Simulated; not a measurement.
We consider antifluorite Na₂Te, described by rVV10 (PAW).

Run with plane-wave cutoff 500 eV, scalar-relativistic PAW data made under PBE.

Computed at the level's own relaxed cell.

What does this level give for the equilibrium volume per atom and lattice parameter a?


* **equilibrium volume per atom**: 32.29 Å³/atom
* **lattice parameter a**: 7.290 Å

Spin–orbit coupling is not included.

Computing time: about 14 core-seconds (a rough figure).
